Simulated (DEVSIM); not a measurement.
System: Al/Ta2O5/p-InP capacitor, at 250 K.

```tsv
layer (left to right)	material	thickness (nm)	Na (cm⁻³)
1	Ta2O5	29.0	-
2	InP	5300	1.4e16
```

Metal gate on the left, work function 4.1 eV. Fixed charge at the semiconductor interface 0 cm⁻² (in units of +e); no interface traps.

Constants are typed, rounded textbook-type inputs, not results; the design itself was drawn at random and stands for no fabricated device. Values at 300 K; Nc and Nv go as T^1.5, mobilities as T to minus their exponent, the gap by Varshni's rule with the affinity fixed.

```csv
parameter,Ta2O5,InP
gap (eV),4.4,1.344
affinity (eV),3.3,4.38
permittivity,24,12.5
Nc (cm⁻³),-,5.7e17
Nv (cm⁻³),-,1.1e19
Varshni α (eV/K),-,0.000363
Varshni β (K),-,162
```

Model (solved in DEVSIM): 1D Poisson equation in equilibrium, Boltzmann statistics, complete ionisation; no quantum confinement or tunnelling. Metal contacts follow the ideal Schottky-Mott rule: no Fermi-level pinning, no interface dipoles.

The temperature was swept, all else fixed.

```csv
temperature (K),flat-band voltage (V),minimum of the low-frequency capacitance (μF/cm²),threshold voltage (band bending 2φF) (V)
250,-1.50,___,___
300,-1.45,0.0351,-0.28
350,-1.40,0.0374,-0.30
400,-1.35,0.0394,-0.33
450,-1.29,0.0418,-0.36
500,-1.24,0.0457,-0.39
```

Task: What belongs in the gaps?

Result: 
- 250, minimum of the low-frequency capacitance (μF/cm²): 0.0339
- 250, threshold voltage (band bending 2φF) (V): -0.25
